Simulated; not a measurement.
Take BeSe in the zinc blende structure (space group F-43m, No. 216; a = 5.1776 Å) as the base. Axes: x, y, z lie along the cube axes.

The values are results of plane-wave PAW DFT at the PBE level (unnamed code 420 eV), no spin-orbit coupling, not measurements.

Base values:

The band gap is 2.67 eV and the smallest direct gap is 4.22 eV.

The change: the cell is compressed by 3.00 % along z with no lateral relaxation; the atoms relax in the strained cell.

How does this affect the band gap and smallest direct gap?

The band gap drops by 0.307 eV to 2.37 eV; the smallest direct gap grows by 0.114 eV to 4.34 eV.

Whether these cells are dynamically stable was not tested.
